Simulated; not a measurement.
SiSn (model structure, started from the litharge type, P4/nmm, No. 129, 4 atoms in the cell): properties by level of theory

```tsv
level (code)	equilibrium lattice constant a (Å)	c axis length (Å)	enthalpy of formation (eV/atom)
PBE	3.475	7.539	0.244
PBEsol	3.433	7.401	0.209
PBE-D3(BJ)	3.427	7.411	0.217
```

Caveats: a distance lies near a switch of the dispersion term, which can move the cell (PBE-D3(BJ)). The program's density-functional and Hartree–Fock values are scalar-relativistic unless marked +SOC, with PAW data made under PBE.

Static lattice: no zero-point or thermal effects.

A model structure was made by putting elements into a prototype or built by hand; it is no filed structure, need not be a known phase, and can be a saddle point held by its symmetry.

The program is a code for electronic structure.
